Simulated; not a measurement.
SrO under load (space group I4/mmm), PBE, rigid bands. Condition of this run: uniaxial stress along [001] of 1.8 GPa (compression positive) (the target of the relaxation). Band gap 3.24 eV, N_c = 1.49e19 cm⁻³ and N_v = 1.18e20 cm⁻³ at 300 K, conductivity masses along z (a = (0.00, 2.57, 2.53) Å; b = (2.57, 0.00, 2.53) Å; c = (2.57, 2.57, 0.00) Å) of 0.807 mₑ (electrons) and 0.571 mₑ (holes). Take k_BT = 0.02585 eV.

Task: What thermal injection velocity √(2k_BT/πm) limits a ballistic channel along the direction named?

Result: 5.99e6 cm/s for electrons and 7.12e6 cm/s for holes, a ratio of √(m_h/m_e) = 0.841, for dilute carriers.

Task: Find the intrinsic carrier density and the intrinsic Fermi level.

Result: n_i = √(N_c N_v) exp(−E_g/2k_BT) = 4.19e19 × exp(−62.66) = 2.6e-8 cm⁻³. The level lies (k_BT/2) ln(N_v/N_c) = 27 meV from mid-gap (positive towards the conduction band). Each 0.1 eV added to the gap lowers n_i by a factor of 6.9.

Task: A film of it is 3 nm thick, with its normal along the direction named. Estimate the confinement energies in an infinite well.

Result: ħ²π²/(2m t²) = 0.376 eV·nm²/(m/mₑ × t²) gives 51.8 meV for electrons and 73.2 meV for holes, so the gap would widen to about 3.36 eV. Finite barriers and nonparabolic bands lower this, and with several valleys or bands the heaviest mass along the normal sets the lowest level, not this average.

Rigid bands with the computed gap; masses take one relaxation time for all states. Spin-orbit coupling is left out; where it splits the top of the valence band, N_v and the p-type Seebeck coefficient come out somewhat high without it. Geometry: cell and atoms relaxed with PBEsol.
